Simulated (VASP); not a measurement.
# SnO: stress against strain

SnO (litharge, P4/nmm, 18.897 Å³/atom and stress up to 0.08 GPa in the relaxed cell, c along z) under an equal strain ε along x and y, with z held. PBE in VASP (plane waves, PAW), 600 eV, 8×8×6 Γ-centred mesh, Gaussian smearing 0.05 eV; ions are relaxed, or left where forces stay under 0.02 eV/Å, within the symmetry of each cell. Against the start cell, which lies near the measured one, the relaxed cell differs by 8.2 % in volume and 4.4 % in c; the values below rest on it. Stress is positive for a compressed cell.

Here s stands for strain and y for stress xx.

```
strain (%)  stress xx (GPa)
----------  ---------------
-1.50                  2.55
-1.00                  1.65
-0.50                  0.78
0.00                  -0.04
0.50                  -0.82
1.00                  -1.56
1.50                  -2.24
3.00                      ?
```

The 7 complete rows are fitted with a straight line, y against s. Means: s 0, y 0.046. About the means, the sum of products is -11.195 and the sum of squares of s is 7.0000; the slope is their ratio. Least squares gives y = 0.046 - 1.5993·s. Residuals (row less fit): 0.105, 0.005, -0.066, -0.086, -0.066, -0.007, 0.113; standard error 0.089 (degrees of freedom: 5). The slope gives the elastic constants C11 + C12 = 160 ± 3 GPa (± standard error of the fit, which holds the terms cut off).

**Question.** Estimate the missing y (s = 3.00); what did the run itself give?

**Answer.** y = 0.046 - 1.5993 × 3.0 = -4.752 GPa. The calculation gives -4.11 GPa, 0.642 GPa above the prediction (9.6 % of the range of y in the table). The row lies outside the fitted rows, so this is an extrapolation. From the scatter of the fitted rows alone, a prediction at this place has a standard error of 0.139 GPa, so the miss is 4.6 times that.

A polynomial of degree 2 through the 12 other runs of the series gives -4.13 there, so most of the miss is curvature that the fit leaves out. For SnO: without a dispersion term in the relaxation, distances and binding between the weakly bound layers, chains or molecules are unreliable, and so is what depends on them. Rows are the converged runs of the series near zero and its far end, less any whose ions stayed unrelaxed beside relaxed ones; series whose fitted rows scatter by over a few per cent of the range, as at a crossing or softening among them, aren't shown in this form. Most that stay on the fit to the last digits aren't either.
